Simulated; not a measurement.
## SnSe: pressure series

Start from SnSe in the GeS type structure (space group Pnma, No. 62; a = 11.493 Å, b = 4.169 Å, c = 4.385 Å; layered, stacked along the Cartesian x axis).

Cell and atoms are relaxed at each pressure.

Method: PBE-D3(BJ) (PAW, scalar-relativistic without spin-orbit coupling).

Notes on the quantities. enthalpy: H = E + PV relative to the base's energy.

```json
[
 {"case": "base", "shortest interatomic distance": "5.227 bohr", "enthalpy": "–", "density": "6.25 g/cm³"},
 {"case": "pressure 1.8 GPa", "shortest interatomic distance": "5.191 bohr", "enthalpy": "+0.29 eV/atom", "density": "6.54 g/cm³"},
 {"case": "pressure 4.2 GPa", "shortest interatomic distance": "5.145 bohr", "enthalpy": "+0.66 eV/atom", "density": "6.85 g/cm³"},
 {"case": "pressure 9 GPa", "shortest interatomic distance": "5.084 bohr", "enthalpy": "+1.35 eV/atom", "density": "7.34 g/cm³"},
 {"case": "pressure 18 GPa", "shortest interatomic distance": "5.006 bohr", "enthalpy": "+2.55 eV/atom", "density": "8.00 g/cm³"},
 {"case": "pressure 30 GPa", "shortest interatomic distance": "4.913 bohr", "enthalpy": "+4.02 eV/atom", "density": "8.68 g/cm³"},
 {"case": "pressure 45 GPa", "shortest interatomic distance": "4.814 bohr", "enthalpy": "+5.72 eV/atom", "density": "9.38 g/cm³"}
]
```

A case with no gap was solved on a k-mesh chosen for an insulator, which is coarse for it. Load acts through the strain it causes; cell and atoms are relaxed under it. No phonon test of stability was made. Competing high-pressure phases were not computed. The final runs are not spin-polarised. Along this pressure series the structure jumps between pressure 4.2 GPa and pressure 9 GPa; cells beyond that are another form of it. The D3 term's C6 switches between coordination references near this geometry, which can add small steps to energies.
